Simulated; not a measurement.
A computed series for Li2S: response to strain

Take Li$_{2}$S in the anti-fluorite structure (space group Fm-3m, No. 225) as the base.

```
Li2S
1.0
    0.00000     2.82746     2.82746
    2.82746     0.00000     2.82746
    2.82746     2.82746     0.00000
Li S
2 1
Direct
  0.25000   0.25000   0.25000
  0.75000   0.75000   0.75000
  0.00000   0.00000   0.00000
```

Cartesian axes are those of the cell as printed.

Strains are applied to the cell and any free atomic positions relax.

Calculations: PBEsol/PAW, no spin-orbit coupling.

Notes on the quantities. energy relative to the base: free energy F.

| variant | band gap | smallest direct gap | shortest interatomic distance | energy relative to the base |
|---|---|---|---|---|
| base | 3.20 eV | 4.21 eV | 2.449 Å | 0 meV/atom |
| tensor shear ε_xy = +2.00 % | 3.11 eV | 4.10 eV | 2.424 Å | +2.6 meV/atom |
| tensor shear ε_xy = +1.14 % | 3.16 eV | 4.16 eV | 2.435 Å | +0.8 meV/atom |
| tensor shear ε_xy = +0.86 % | 3.17 eV | 4.17 eV | 2.438 Å | +0.5 meV/atom |
| tensor shear ε_xy = +1.71 % | 3.13 eV | 4.12 eV | 2.428 Å | +1.9 meV/atom |
| tensor shear ε_xy = +0.57 % | 3.18 eV | 4.19 eV | 2.441 Å | +0.2 meV/atom |
| tensor shear ε_xy = +0.29 % | 3.19 eV | 4.20 eV | 2.445 Å | +0.1 meV/atom |
| tensor shear ε_xy = +1.43 % | 3.14 eV | 4.14 eV | 2.431 Å | +1.3 meV/atom |

Stability against distortions was not tested.
